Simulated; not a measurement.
Step 2 of the relaxation of Be on the Ga site + 1 H in wurtzite GaN, charge 0: positions (Å) and forces (eV/Å). The numbers are results of PBE, PAW (plane waves to 420 eV), not measurements. 2×2×2 shifted k-points, no spin polarisation. The relaxation began from host sites, with small random moves. Other starts of this defect can end lower.

```
97
Lattice="9.6554 0.0000 0.0000 0.0000 11.1491 0.0000 0.0000 0.0000 10.4862" Properties=species:S:1:pos:R:3:forces:R:3 pbc="T T T"
Be     0.0209     1.7929     5.2420   -0.1821   -1.0619    0.4565
Ga    -0.0001     3.6491     2.5138   -0.2075   -0.2725   -0.3749
Ga     1.6142     0.9316     2.6285   -0.4695   -0.1446    0.3638
Ga     1.6949     4.6152     5.3135    0.7790    0.0554    0.4587
N     -0.0235     1.8131     1.9270    0.5213    0.2514   -0.0498
N     -0.0161     3.7751     4.5601    0.1919   -0.2382    0.0254
N      1.5041     0.9861     4.6258    0.0220    0.9268   -0.2388
N      1.6043     4.6256     1.9863    0.0245    0.0663   -0.0470
Ga    -0.0059     1.8378    10.4383   -0.0200   -0.1047    0.0164
Ga    -0.0132     3.6948     7.8409    0.2439   -0.5630    0.2160
Ga     1.5762     0.9134     7.8139   -0.0546    0.8050   -0.0779
Ga     1.6025     4.6359    10.4841    0.1122    0.0644   -0.0443
N     -0.0138     1.8771     7.0841    0.4013    0.1395   -0.4616
N     -0.0023     3.7147     9.8513   -0.0124   -0.0865   -0.2794
N      1.6089     0.9213     9.7920   -0.0441    0.0743    0.2121
N      1.6169     4.6256     7.2764   -0.1251    0.3714   -0.5503
Ga    -0.0062     7.4370     5.2506    0.0082    0.3399   -0.0169
Ga    -0.0073     9.2993     2.6289    0.0514   -0.0375   -0.1770
Ga     1.6040     6.5002     2.6182    0.0640   -0.0156   -0.0064
Ga     1.5869    10.3118     5.2025   -0.1690   -0.6266    0.4440
N     -0.0022     7.4331     1.9850   -0.0313   -0.0480   -0.0651
N     -0.0132     9.3174     4.5853    0.2661   -0.5103    0.1242
N      1.5957     6.4782     4.6059   -0.0090   -0.2424    0.0377
N      1.5998    10.2125     1.9587    0.1330    0.1164    0.1588
Ga    -0.0043     7.4346    10.4862    0.0119    0.0494    0.0560
Ga     0.0069     9.2963     7.8518   -0.1910    0.1229   -0.0914
Ga     1.6061     6.5160     7.8767    0.0287   -0.1208    0.0803
Ga     1.6041    10.2238    10.4747    0.0101   -0.0226   -0.0693
N      0.0003     7.4249     7.2234   -0.0695    0.0548   -0.0411
N     -0.0043     9.2860     9.8282    0.0490   -0.0387    0.0354
N      1.6084     6.5023     9.8554   -0.0236   -0.0468   -0.0710
N      1.5958    10.2507     7.2069    0.2127   -0.7815   -0.2450
Ga     3.2175     1.8258     5.2698   -0.5018    0.0670   -0.4517
Ga     3.2225     3.6929     2.6116    0.0560    0.0708    0.1016
Ga     4.8220     0.9203     2.6098    0.0721    0.0291    0.0509
Ga     4.8254     4.6489     5.2498    0.0642   -0.0468    0.0445
N      3.2024     1.8371     1.9675    0.2031    0.2007   -0.1377
N      3.2491     3.6961     4.5995   -0.3111   -0.0005   -0.0350
N      4.8216     0.9245     4.5869    0.0364   -0.1127   -0.0881
N      4.8314     4.6446     1.9765   -0.1352   -0.0726    0.0233
Ga     3.2174     1.8444    10.4617   -0.1292   -0.0626    0.0695
Ga     3.2166     3.7130     7.8759    0.3378   -0.4154    0.1204
Ga     4.8412     0.9360     7.8478   -0.1929   -0.2193    0.1100
Ga     4.8284     4.6375    10.4889    0.0034    0.1028   -0.0183
N      3.2253     1.8394     7.2087   -0.1339    0.2955    0.3542
N      3.2181     3.7109     9.8540    0.0017    0.0296   -0.0983
N      4.8231     0.9260     9.8257    0.0722   -0.0681    0.0692
N      4.8312     4.6522     7.2257   -0.0460   -0.0701   -0.0381
Ga     3.2090     7.4405     5.2418   -0.0245    0.1258    0.0226
Ga     3.2123     9.2899     2.6247   -0.0577    0.0871   -0.0121
Ga     4.8237     6.5008     2.6249    0.0406    0.0050    0.0023
Ga     4.8275    10.2201     5.2362   -0.0414   -0.0613    0.0164
N      3.2178     7.4305     1.9850   -0.0733   -0.0906   -0.0680
N      3.1849     9.3047     4.6051    0.1947    0.0043   -0.1327
N      4.8257     6.5079     4.6021   -0.0110    0.0248   -0.0189
N      4.8247    10.2161     1.9719   -0.0526   -0.0801   -0.0816
Ga     3.2167     7.4365    10.4859    0.0148   -0.0116    0.0751
Ga     3.2171     9.2921     7.8546   -0.1402    0.2716   -0.0771
Ga     4.8283     6.5034     7.8718   -0.0132    0.1138   -0.0833
Ga     4.8284    10.2130    10.4737   -0.0548    0.1046    0.0564
N      3.2098     7.4351     7.2155    0.0752   -0.1047    0.0195
N      3.2177     9.2862     9.8335   -0.0492    0.0175   -0.0138
N      4.8232     6.5050     9.8396    0.0290   -0.0767    0.0986
N      4.8277    10.2204     7.2093   -0.0050   -0.0991    0.0417
Ga     6.4626     1.8328     5.2058    0.1000   -0.1982    0.3952
Ga     6.4278     3.6928     2.6128    0.0271    0.0089   -0.1105
Ga     8.0662     0.9181     2.6235   -0.2758    0.0951    0.3665
Ga     7.9767     4.6049     5.2700   -0.9409    0.1441    0.6861
N      6.4406     1.8408     1.9653   -0.0496    0.0286   -0.0641
N      6.3922     3.6767     4.5811    0.3996    0.4950    0.1476
N      8.1241     0.9834     4.5989    0.4986    0.5599    0.1098
N      8.0397     4.6388     1.9879    0.1044   -0.0784   -0.1001
Ga     6.4425     1.8427    10.4628    0.0602   -0.0302    0.0682
Ga     6.4374     3.7024     7.8695   -0.1062   -0.1387    0.0742
Ga     8.0973     0.9267     7.7764   -0.4596    0.5061    0.3247
Ga     8.0463     4.6420    10.4825   -0.0999   -0.0075    0.0357
N      6.4151     1.8533     7.2105    0.4988    0.1453   -0.2718
N      6.4359     3.7149     9.8478   -0.0041   -0.0355   -0.0719
N      8.0439     0.9166     9.7912    0.0564    0.0807   -0.0388
N      8.0607     4.6390     7.2682   -0.4275    0.1000   -0.7905
Ga     6.4420     7.4380     5.2424   -0.0061    0.1583    0.0259
Ga     6.4348     9.3038     2.6250    0.1033   -0.0410   -0.0370
Ga     8.0386     6.5053     2.6136    0.0088   -0.0180    0.0710
Ga     8.0680    10.2799     5.2007   -0.0837   -0.0046    0.4238
N      6.4318     7.4349     1.9776    0.0079    0.0061    0.0771
N      6.4568     9.3078     4.6016   -0.1700   -0.1512   -0.1248
N      8.0479     6.4805     4.6049    0.0121   -0.2136   -0.0351
N      8.0515    10.2280     1.9640   -0.1587   -0.2479   -0.0339
Ga     6.4313     7.4361    10.4935    0.0322   -0.0193   -0.1126
Ga     6.4421     9.2972     7.8577    0.0773    0.1291   -0.1077
Ga     8.0377     6.4993     7.8721    0.1225    0.1505    0.0762
Ga     8.0454    10.2200    10.4731    0.0068    0.0955   -0.0592
N      6.4443     7.4302     7.2172   -0.1028    0.0110    0.0035
N      6.4338     9.2887     9.8343    0.0473   -0.0701    0.0055
N      8.0450     6.4992     9.8477   -0.0612    0.0566    0.0119
N      8.0453    10.2445     7.2020    0.0657   -0.6875   -0.1987
H      0.0621     4.7559     4.2696   -0.0337    0.7377   -0.4457
```

The cell's energy here lies 0.74 eV above the relaxed end, reached after 8 steps.
